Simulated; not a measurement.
The (110) surface of NbP in its 1x1 cell (cut with top plane Nb + P, bottom plane Nb + P), outermost plane spacing 1.18 Å in the ideal cut

These are r2SCAN, at the PBE geometry (plane waves to 500 eV, PAW) values and carry that method's errors.

Set-up: 20 atoms, Nb10P10, 10.6 Å thick at the start; mesh 9x7x1; 0.1 eV smearing; dipole correction on; single point; on the structure that PBE left under its start's symmetry; no spin, no spin-orbit, no U.

| Quantity | Value |
|---|---|
| surface energy (mean of both faces) | 2.31 J/m² |
| work function of the top face | 3.87 eV |
| cost | about 6 core-minutes (a rough figure) |
